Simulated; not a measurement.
# CsBr, pressure series

Start from CsBr in the CsCl type structure (space group Pm-3m, No. 221; a = 4.242 Å).

Cell and atoms are relaxed at each pressure.

Method: PBEsol, no spin-orbit coupling.

| change | band gap | electron mass | volume per atom | width of the top valence band | gap character |
|---|---|---|---|---|---|
| base | 4.45 eV | 0.29 mₑ (at Γ) | 38.17 Å³ | 1.29 eV | direct at Γ |
| pressure −2 GPa | [?] | 0.34 mₑ (at Γ) | 48.30 Å³ | 0.81 eV | indirect, M → Γ |
| pressure −1 GPa | 4.16 eV | 0.31 mₑ (at Γ) | 41.24 Å³ | 1.10 eV | – |
| pressure 3 GPa | 4.50 eV | 0.30, 1.2 mₑ (at Γ) | 33.40 Å³ | 1.73 eV | direct at Γ |
| pressure 7 GPa | [?] | 0.28, 1.2 mₑ (at Γ) | 30.10 Å³ | 2.17 eV | direct at Γ |
| pressure 15 GPa | 3.67 eV | 0.25, 1.2 mₑ (at Γ) | 26.49 Å³ | 2.86 eV | direct at Γ |
| pressure 30 GPa | 2.86 eV | 0.22, 1.2 mₑ (at Γ) | 22.94 Å³ | [?] | direct at Γ |
| pressure 50 GPa | 1.97 eV | 0.20, 1.1 mₑ (at Γ) | 20.32 Å³ | 4.96 eV | direct at Γ |
| pressure 75 GPa | [?] | 0.18, 1.1 mₑ (at Γ) | 18.30 Å³ | 6.09 eV | direct at Γ |
| pressure 100 GPa | 0.19 eV | 0.14, 1.1 mₑ (at Γ) | 16.90 Å³ | 7.08 eV | direct at Γ |

Question: Complete the table.

Answer: 
- pressure −2 GPa, band gap: 3.68 eV
- pressure 7 GPa, band gap: 4.19 eV
- pressure 30 GPa, width of the top valence band: 3.87 eV
- pressure 75 GPa, band gap: 1.02 eV

Load acts through the strain it causes; cell and atoms are relaxed under it. Effective masses come from finite differences of ±0.01 Å⁻¹. Stability against distortions was not tested. Competing high-pressure phases were not computed. The zero or small gap of CsBr under pressure 100 GPa can change with the level of theory.
